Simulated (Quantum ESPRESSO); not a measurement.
# A self-consistent single point of Ga₄SiO₈ (C2/m, 13 atoms in the cell) with Quantum ESPRESSO

Method of the run: LDA (PZ), GBRV 1.5 ultrasoft (LDA) pseudopotentials (plane waves; Quantum ESPRESSO 7.5).

This input was run:

```fortran
&control
  calculation = 'scf'
  outdir = './work'
  pseudo_dir = './'
  verbosity = 'high'
  tprnfor = .true.
  tstress = .true.
/
&system
  ibrav = 0
  nat = 13
  ntyp = 3
  ecutwfc = 50
  ecutrho = 250
  occupations = 'fixed'
  nbnd = 68
/
&electrons
  conv_thr = 1.0d-10
/
ATOMIC_SPECIES
Ga    69.7230  ga_lda_v1.4.uspp.F.UPF
Si    28.0850  si_lda_v1.uspp.F.UPF
O     15.9990  o_lda_v1.2.uspp.F.UPF
CELL_PARAMETERS angstrom
   6.1158220000    -1.4651480000     0.0000000000
   6.1158220000     1.4651480000     0.0000000000
  -5.4476830000     0.0000000000     7.4676810000
ATOMIC_POSITIONS angstrom
Ga    7.2993520728    0.0000000000    2.6562541317
Ga   -0.5153910728    0.0000000000    4.8114268683
Ga    4.1260680886    0.0000000000    2.0783302991
Ga    2.6578929114    0.0000000000    5.3893507009
Si    0.0000000000    0.0000000000    0.0000000000
O     9.2037888962    0.0000000000    2.2307456683
O    -2.4198278962    0.0000000000    5.2369353317
O     6.0479780414    0.0000000000    5.9303095125
O     0.7359829586    0.0000000000    1.5373714875
O     5.3816065793    0.0000000000    3.4579843639
O     1.4023544207    0.0000000000    4.0096966361
O     5.0693181008    0.0000000000    0.5110134108
O     1.7146428992    0.0000000000    6.9566675892
K_POINTS automatic
8 8 3  0 0 0
```

Output, abridged:

```
     Message from routine setup:
     using ibrav=0 with symmetry is DISCOURAGED, use correct ibrav instead
     G-vector sticks info
     --------------------
     sticks:   dense  smooth     PW     G-vecs:    dense   smooth      PW
     Sum        1259    1021    339                60209    43175    8051

     bravais-lattice index     =            0
     lattice parameter (alat)  =      11.8842  a.u.
     unit-cell volume          =     903.1267 (a.u.)^3
     number of atoms/cell      =           13
     number of atomic types    =            3
     number of electrons       =       128.00
     number of Kohn-Sham states=           68
     kinetic-energy cutoff     =      50.0000  Ry
     charge density cutoff     =     250.0000  Ry
     scf convergence threshold =      1.0E-10
     mixing beta               =       0.7000
     number of iterations used =            8  plain     mixing
     Exchange-correlation= SLA  PZ   NOGX NOGC
                           (   1   1   0   0   0   0   0)

     crystal axes: (cart. coord. in units of alat)
               a(1) = (   0.972483  -0.232975   0.000000 )
               a(2) = (   0.972483   0.232975   0.000000 )
               a(3) = (  -0.866241   0.000000   1.187443 )

     reciprocal axes: (cart. coord. in units 2 pi/alat)
               b(1) = (  0.514148 -2.146157  0.375072 )
               b(2) = (  0.514148  2.146157  0.375072 )
               b(3) = ( -0.000000  0.000000  0.842146 )

     ./ga_lda_v1.4.uspp.F.UPF
     Pseudo is Ultrasoft + core correction, Zval = 19.0
     Using radial grid of  871 points,  6 beta functions with:
     Q(r) pseudized with  8 coefficients,  rinner =    1.250   1.250   1.250
                                                       1.250   1.250

     ./si_lda_v1.uspp.F.UPF
     Pseudo is Ultrasoft + core correction, Zval =  4.0
     Using radial grid of  899 points,  6 beta functions with:
   [... lines left out ...]
         5        Si     tau(   5) = (  0.0000000  0.0000000  0.0000000  )
         6        O      tau(   6) = (  0.8855000  0.8855000  0.2987200  )
         7        O      tau(   7) = (  0.1145000  0.1145000  0.7012800  )
         8        O      tau(   8) = (  0.8481400  0.8481400  0.7941300  )
         9        O      tau(   9) = (  0.1518600  0.1518600  0.2058700  )
        10        O      tau(  10) = (  0.6462100  0.6462100  0.4630600  )
        11        O      tau(  11) = (  0.3537900  0.3537900  0.5369400  )
        12        O      tau(  12) = (  0.4449200  0.4449200  0.0684300  )
        13        O      tau(  13) = (  0.5550800  0.5550800  0.9315700  )

     number of k points=    57
                       cart. coord. in units 2pi/alat
        k(    1) = (   0.0000000   0.0000000   0.0000000), wk =   0.0104167
        k(    2) = (   0.0000000   0.0000000   0.2807152), wk =   0.0208333
        k(    3) = (   0.0642685   0.2682696   0.0468839), wk =   0.0416667
   [... 54 lines left out ...]

     Dense  grid:    60209 G-vectors     FFT dimensions: (  60,  60,  90)

     Smooth grid:    43175 G-vectors     FFT dimensions: (  54,  54,  80)

     Initial potential from superposition of free atoms

     starting charge     123.9994, renormalised to     128.0000
     Self-consistent Calculation

     iteration #  1     ecut=    50.00 Ry     beta= 0.70
     Davidson diagonalization with overlap

---- Real-time Memory Report at c_bands before calling an iterative solver
           429 MiB given to the printing process from OS
           404 MiB allocation reported by mallinfo(arena+hblkhd)
------------------
     ethr =  1.00E-02,  avg # of iterations =  2.0

     total energy              =   -1923.64554735 Ry
     estimated scf accuracy    <       9.45921853 Ry

     iteration #  2     ecut=    50.00 Ry     beta= 0.70
     Davidson diagonalization with overlap

---- Real-time Memory Report at c_bands before calling an iterative solver
           599 MiB given to the printing process from OS
           420 MiB allocation reported by mallinfo(arena+hblkhd)
------------------
     ethr =  7.39E-03,  avg # of iterations =  2.5

     total energy              =   -1927.21660170 Ry
     estimated scf accuracy    <       8.34294839 Ry

     iteration #  3     ecut=    50.00 Ry     beta= 0.70
   [... lines left out ...]
------------------
     ethr =  6.52E-03,  avg # of iterations =  2.0

     total energy              =   -1928.64291338 Ry
     estimated scf accuracy    <       0.23407923 Ry

   [... 8 blocks of this kind left out ...]

     iteration # 12     ecut=    50.00 Ry     beta= 0.70
     Davidson diagonalization with overlap

---- Real-time Memory Report at c_bands before calling an iterative solver
           608 MiB given to the printing process from OS
           431 MiB allocation reported by mallinfo(arena+hblkhd)
------------------
     ethr =  2.30E-12,  avg # of iterations =  4.6

     total energy              =   -1928.68177926 Ry
     estimated scf accuracy    <          1.2E-09 Ry

     iteration # 13     ecut=    50.00 Ry     beta= 0.70
     Davidson diagonalization with overlap

---- Real-time Memory Report at c_bands before calling an iterative solver
           608 MiB given to the printing process from OS
           431 MiB allocation reported by mallinfo(arena+hblkhd)
------------------
     ethr =  9.01E-13,  avg # of iterations =  2.0
     End of self-consistent calculation

          k = 0.0000 0.0000 0.0000 (  5411 PWs)   bands (ev):

   -83.5824 -83.5824 -83.5498 -83.5497 -83.5446 -83.5446 -83.3257 -83.3252
   -83.3084 -83.3083 -83.3051 -83.3049 -11.3617 -10.1799  -9.9218  -9.5221
    -9.4588  -9.0731  -8.8228  -8.3450  -4.8012  -4.7978  -4.7507  -4.7245
    -4.6766  -4.5481  -4.4946  -4.4821  -4.4212  -4.4111  -4.4058  -4.3365
    -4.3082  -4.2766  -4.2490  -4.2016  -4.1873  -4.1407  -4.0329  -3.7581
     1.0955   1.3285   1.6082   2.9724   3.6902   4.4665   4.6241   4.6741
     5.1369   5.6582   5.7262   5.8277   5.8581   6.0745   6.2482   6.5525
     6.9488   7.1242   7.2553   7.4569   7.6755   7.7059   7.7102   8.4287
    11.2790  13.6457  14.9948  15.1901

     occupation numbers
     1.0000   1.0000   1.0000   1.0000   1.0000   1.0000   1.0000   1.0000
     1.0000   1.0000   1.0000   1.0000   1.0000   1.0000   1.0000   1.0000
     1.0000   1.0000   1.0000   1.0000   1.0000   1.0000   1.0000   1.0000
     1.0000   1.0000   1.0000   1.0000   1.0000   1.0000   1.0000   1.0000
     1.0000   1.0000   1.0000   1.0000   1.0000   1.0000   1.0000   1.0000
     1.0000   1.0000   1.0000   1.0000   1.0000   1.0000   1.0000   1.0000
     1.0000   1.0000   1.0000   1.0000   1.0000   1.0000   1.0000   1.0000
     1.0000   1.0000   1.0000   1.0000   1.0000   1.0000   1.0000   1.0000
     0.0000   0.0000   0.0000   0.0000

          k = 0.0000 0.0000 0.2807 (  5385 PWs)   bands (ev):

   -83.5824 -83.5824 -83.5498 -83.5498 -83.5446 -83.5445 -83.3257 -83.3252
   -83.3084 -83.3082 -83.3051 -83.3048 -11.2620 -10.5584  -9.7209  -9.5852
    -9.2377  -9.0161  -8.8710  -8.4251  -4.8008  -4.7980  -4.7717  -4.7437
    -4.5707  -4.5010  -4.4964  -4.4834  -4.4259  -4.4099  -4.4040  -4.3655
    -4.3428  -4.2576  -4.2488  -4.2017  -4.1858  -4.1407  -4.0220  -3.8518
     0.8380   1.0584   2.1698   3.2532   3.6360   4.1292   4.4055   4.9649
     5.4931   5.5888   5.6728   5.9074   6.0898   6.1246   6.3606   6.4530
     6.7835   6.8505   7.0944   7.3187   7.5801   7.6110   7.8157   8.3324
    11.9726  13.2867  14.8827  15.4206

     occupation numbers
   [... lines left out ...]
     highest occupied, lowest unoccupied level (ev):     8.4442   11.2790
!    total energy              =   -1928.68177926 Ry
   [... lines left out ...]

     atom    1 type  1   force =     0.00428870    0.00000000    0.00431322
     atom    2 type  1   force =    -0.00428870    0.00000000   -0.00431322
     atom    3 type  1   force =     0.00329769    0.00000000    0.00114800
     atom    4 type  1   force =    -0.00329769    0.00000000   -0.00114800
     atom    5 type  2   force =     0.00000000    0.00000000    0.00000000
     atom    6 type  3   force =    -0.00860220   -0.00000000    0.00026449
     atom    7 type  3   force =     0.00860220    0.00000000   -0.00026449
     atom    8 type  3   force =    -0.00378313    0.00000000   -0.00532143
     atom    9 type  3   force =     0.00378313   -0.00000000    0.00532143
     atom   10 type  3   force =     0.00022553    0.00000000    0.00230773
     atom   11 type  3   force =    -0.00022553    0.00000000   -0.00230773
     atom   12 type  3   force =     0.00231529   -0.00000000   -0.00204292
     atom   13 type  3   force =    -0.00231529    0.00000000    0.00204292

     Total force =     0.019016     Total SCF correction =     0.000011

          total   stress  (Ry/bohr**3)                   (kbar)     P=       -6.05
  -0.00007384   0.00000000   0.00002015          -10.86        0.00        2.96
   0.00000000  -0.00002867   0.00000000            0.00       -4.22        0.00
   0.00002015   0.00000000  -0.00002088            2.96        0.00       -3.07

   JOB DONE.
```

The run converged in 13 iterations.

The starting cell comes from a database of computed structures (which also holds hypothetical and non-ambient phases and stackings), without a prior relaxation at this level. Its lattice was rescaled by a random factor within 2.5 % of one.

Cost on one core of a shared machine: roughly 10 min.
